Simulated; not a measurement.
# Carrier properties of hexagonal diamond (lonsdaleite, C) under load (space group P6_3/mmc)

Here is the system:

```
C
1.0
    2.46130     0.00000     0.00000
   -1.23065     2.13155     0.00000
    0.00000     0.00000     4.10000
C
4
Direct
  0.33333   0.66667   0.00048
  0.66667   0.33333   0.50048
  0.33333   0.66667   0.37452
  0.66667   0.33333   0.87452
```

Method: PBE, rigid bands (plane waves, PAW, scalar-relativistic). Condition of this run: hydrostatic pressure of 22 GPa (compression positive) (the target of the relaxation). How the cell was made: cell and atoms relaxed with PBEsol, then loaded as said.

| Quantity | Value |
|---|---|
| band gap | 3.10 eV |
| electron conductivity mass (300 K, dilute) | 0.46 (x), 0.46 (y), 0.27 (z) mₑ |
| hole conductivity mass (300 K, dilute) | 0.46 (x), 0.46 (y), 0.67 (z) mₑ |
| effective density of states N_c (300 K) | 1.2e19 cm⁻³ |
| effective density of states N_v (300 K) | 1.9e19 cm⁻³ |
| density-of-states mass, electrons | 0.62 mₑ |
| density-of-states mass, holes | 0.84 mₑ |
| Seebeck coefficient, n-type 1e19 cm⁻³, 300 K | -237 μV/K |
| best n-type power factor at 300 K for τ = 10 fs (best axis; densities from 1e16 to 1e21 cm⁻³ tried, whether or not they can be reached) | 7.4 μW/(cm·K²) at 3e19 cm⁻³ |
| Seebeck coefficient, p-type 1e19 cm⁻³, 300 K | 274 μV/K |
| best p-type power factor at 300 K for τ = 10 fs (best axis; densities from 1e16 to 1e21 cm⁻³ tried, whether or not they can be reached) | 6.7 μW/(cm·K²) at 1e20 cm⁻³ |

Rigid bands; masses and Seebeck coefficients take one relaxation time τ for all states and one kind of carrier; polarons and phonon drag are left out. Spin-orbit coupling is left out. Geometry: cell and atoms relaxed with PBEsol.
